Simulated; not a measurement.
**CsCl-type AlPd (cell taken from a computed entry): properties by level of theory**

| level (code) | equilibrium lattice constant a (Å) | cohesive energy (eV/atom) |
|---|---|---|
| LDA | ___ | ___ |
| PBE | 3.076 | 4.44 |
| r²SCAN | 3.052 | ___ |
| r²SCAN+rVV10 | ___ | 4.97 |

Question: Fill in the missing entries.

Answer: 
- LDA, equilibrium lattice constant a (Å): 3.016
- LDA, cohesive energy (eV/atom): 5.46
- r²SCAN, cohesive energy (eV/atom): 4.73
- r²SCAN+rVV10, equilibrium lattice constant a (Å): 3.044

Caveats: the relaxation could not lower the start's symmetry, so the cell can be a saddle point above a distorted one (LDA, PBE, r²SCAN, r²SCAN+rVV10). The program's density-functional and Hartree–Fock values are scalar-relativistic unless marked +SOC, with PAW data made under PBE.

The crystal itself was run without spin with LDA, PBE, r²SCAN, r²SCAN+rVV10; a magnetic state was not tried in these runs.

Free atoms are spin-polarised, in the lowest state found; at levels without +SOC their spin–orbit coupling is left out.

Static lattice: no zero-point or thermal effects.
